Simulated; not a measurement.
# What biaxial strain −0.56 %, plane normal [001], relaxed out of plane does to MoSe2

The reference is MoSe2 in the 2H-MoS2 type structure (space group P6_3/mmc, No. 194; a = 3.305 Å, c = 13.096 Å; layered, stacked along the Cartesian z axis). Axes: x lies along a and z along c of the hexagonal cell.

One thing is altered: compressive biaxial strain of 0.56 % in the plane normal to [001], as in epitaxy on a mismatched substrate; the out-of-plane cell vector and the atoms relax.

Computed with r2SCAN+rVV10/PAW, no spin-orbit coupling. Γ-centred 11×11×3 mesh, Fermi–Dirac width 0.05 eV.

| quantity | base | changed | shift |
|---|---|---|---|
| volume per atom | 20.65 Å³ | 20.47 Å³ | -0.18 Å³ |
| space group | P6_3/mmc (No. 194) | P6_3/mmc (No. 194) | – |
| shortest interatomic distance | 2.528 Å | 2.524 Å | -0.004 Å |
| pressure (mean of the normal stresses, compression positive) | 0.00 GPa | 0.86 GPa | +0.86 GPa |
| band gap | 0.98 eV | 1.01 eV | +0.023 eV |
| gap character | indirect, Γ → k = (0.182, 0.182, 0) in the run's primitive reciprocal basis | indirect, Γ → k = (0.182, 0.364, 0) in the run's primitive reciprocal basis | – |
| smallest direct gap | 1.49 eV | 1.55 eV | +0.06 eV |
| width of the top valence band | 1.38 eV | 1.36 eV | -0.02 eV |
| valence-band top at Γ (three highest levels, from the VBM) | 0.00, -0.98, -1.03 eV | 0.00, -1.00, -1.06 eV | – |
| out-of-plane strain | – | +0.25 % | – |

Final structure (turned so that z lies along the plane normal):

```
CELL_PARAMETERS angstrom
      3.28690     0.00000     0.00000
      1.64345     2.84654     0.00000
      0.00000     0.00000    13.12825
ATOMIC_POSITIONS crystal
  Mo 0.33333 0.33333 0.25000
  Mo 0.66667 0.66667 0.75000
  Se 0.33333 0.33333 0.62327
  Se 0.66667 0.66667 0.12327
  Se 0.66667 0.66667 0.37673
  Se 0.33333 0.33333 0.87673
```

Cost of the whole job for the changed cell (relaxation, final SCF and bands): about 4 core-minutes (a rough figure).

Whether these cells are dynamically stable was not tested.
